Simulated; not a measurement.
Functionals compared on H on the unreconstructed (001) (indexed on the two-atom tetragonal cell) surface of TiAl (top plane Ti), one in a 2x2 cell, started at the site 'bridge Ti-Ti (span 2.8 Å)', in the program (plane waves, PAW). The structure was relaxed with PBE; the other rows are single points on it, each with its references at the same level. Adsorption energies are per H atom, against half an H2 molecule (negative: bound). Cutoff 420 eV (500 eV for r2SCAN).

Slab: 21 atoms, 7.9 Å thick at the start under the adsorbate (thin: gaps and levels are the slab's own); k 5x5x1, smearing 0.1 eV, dipole-corrected; 8 atoms held, the rest relaxed; held to the start's symmetry, so lower structures may exist; no spin, no spin-orbit, no U, no dispersion correction.

| functional | adsorption energy (eV) | work function of the top face (eV) | change of the work function (eV) | rough cost of the single point |
|---|---|---|---|---|
| PBE | -0.79 | 4.35 | -0.04 | – |
| RPBE | -0.68 | 4.21 | -0.05 | roughly 100 core-seconds |
| r2SCAN | -0.90 | 4.38 | -0.08 | around 4 core-minutes (rough) |

The program is a code for electronic structure.
